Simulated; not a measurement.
# What x(Al) = 0.75, 8 atoms, I-42m does to BP

Base system: BP in the zinc blende structure (space group F-43m, No. 216; a = 4.5366 Å).

The other end (x = 1) is AlP in the zinc blende structure (space group F-43m, No. 216): 20.56 Å³/atom, gap 1.93 eV.

The change: Al replaces 75.0 % of the B, ordered in a cell of 8 atoms (starting symmetry I-42m) and fully relaxed.

Method: Kohn–Sham DFT with the r2SCAN functional, run with PAW and 500 eV plane waves, without spin-orbit coupling. Settings: 9×9×9 k-points, 0.05 eV Fermi–Dirac smearing, for the changed cell.

```csv
quantity,base,changed,shift
volume per atom,11.67 Å³,18.05 Å³,+6.38 Å³
density,2.97 g/cm³,2.48 g/cm³,-0.49 g/cm³
shortest interatomic distance,1.964 Å,2.023 Å,+0.059 Å
band gap,1.41 eV,1.41 eV,0.00 eV
"gap character (in this cell's own zone, which can be folded)",–,direct at Γ,–
electron mass,"1.3 mₑ along k, 0.22 mₑ across (off the special points)","0.77 mₑ along c, 0.26 mₑ across (at Γ)",–
"valence-band top at Γ (three highest levels, from the VBM)","0.00, 0.00, 0.00 eV","0.00, 0.00, -0.12 eV",–
mixing energy,–,+125 meV/atom,–
deviation of the volume from the linear (Vegard-type) interpolation,–,-1.5 %,–
"bowing parameter b of this ordering, from Eg = [1−x] Eg[0] + x Eg[1] − b x [1−x]",–,2.1 eV,–
mean first-shell distances,–,"B–P 2.023 Å (end compound 1.964 Å), Al–P 2.367 Å (end compound 2.372 Å)",–
```

Cost of the whole job for the changed cell (relaxation, final SCF and bands): around 5 core-minutes (rough).

Each cell is one ordered arrangement of few atoms, which overstates ordering effects compared with a random alloy. Masses are band curvatures over ±0.01 Å⁻¹ around the edge. Along k means along the line from Γ to the band edge. Stability against distortions was not tested. Labels are those of the standard path for the cell's own space group.
